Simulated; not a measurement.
Amorphous Ti$_{20}$O$_{42}$Zr

It comes from a melt-quench run on a machine-learned potential (CHGNet), relaxed afterwards by DFT. O atoms were pushed apart under 1.9 Å during the dynamics, to hinder bonds among them. The hot cell started wider than the set density and was brought back towards it in steps. It is the lowest in DFT energy of 2 quenches. It is a model cell: composition and starting density were chosen by hand, and all elements were melted together. No dispersion term was used.

Methods: PBE, scalar-relativistic without spin-orbit coupling; r2SCAN, scalar-relativistic without spin-orbit coupling; HSE06, scalar-relativistic without spin-orbit coupling. Geometry, pressure, stress and energy are those of the PBE run. Its sampling: a 2×2×2 Γ-centred mesh; Fermi-Dirac width 0.02 eV; no spin polarisation. Other functionals are single points at the zone centre (r2SCAN at 500 eV; exact exchange cut at the cell's faces), free to take moments where seeds were set. At PBE the levels at the filled edge of the gap are localised (band-tail or defect states).

The number of atoms in the cell is 63. The density (volume relaxed, without dispersion) is 3.53 g/cm³. The volume per atom is 12.84 Å³ and the pressure on a 2×2×2 Γ-centred mesh is 0.02 GPa. The largest force and stress component on that mesh (the relaxation ran on the zone centre alone) comes out as 0.10 eV/Å and 0.1 GPa, the energy relative to anatase TiO2 + monoclinic ZrO2 (lowest mix at this level among the phases computed, not always the ambient ones) is 12.0 kJ/mol of atoms and the level gap on a 2×2×2 Γ-centred mesh (PBE) comes out as 2.76 eV. The level gap at the zone centre (PBE) comes out as 2.79 eV, the level gap at the zone centre (r2SCAN) comes out as 3.15 eV and the level gap at the zone centre (HSE06) is 4.33 eV.

Cut-offs for bonds: Ti-Ti 3.12 Å, Ti-O 2.50 Å, Ti-Zr 3.27 Å, O-O 1.58 Å, O-Zr 2.65 Å, Zr-Zr 3.41 Å. Two cations that share two anions don't count as bonded, nor two that share one unless they lie closer than Ti-Ti 3.04 Å, Ti-Zr 3.18 Å, Zr-Zr 3.32 Å.

```json
{
  "Mean coordination of Ti by anions": "5.30 (14 with 5, 6 with 6)",
  "Mean coordination of O": "2.69 (15 with 2, 25 with 3, 2 with 4)",
  "Mean coordination of Zr by anions": "7.00 (1 with 7)",
  "Mean Ti-O bond": "1.956 Å (spread 0.134 Å, 106 counted)",
  "Mean O-Zr bond": "2.181 Å (spread 0.121 Å, 7 counted)"
}
```

Its density started from a set value of 3.69 g/cm³. The simulated quench (nominally 360 K/ps over its main leg) is rapid and tends to freeze in more defects than a deposited or slowly cooled glass has. A cell of this size samples the disorder only roughly. Volume and shape were free in the relaxation.
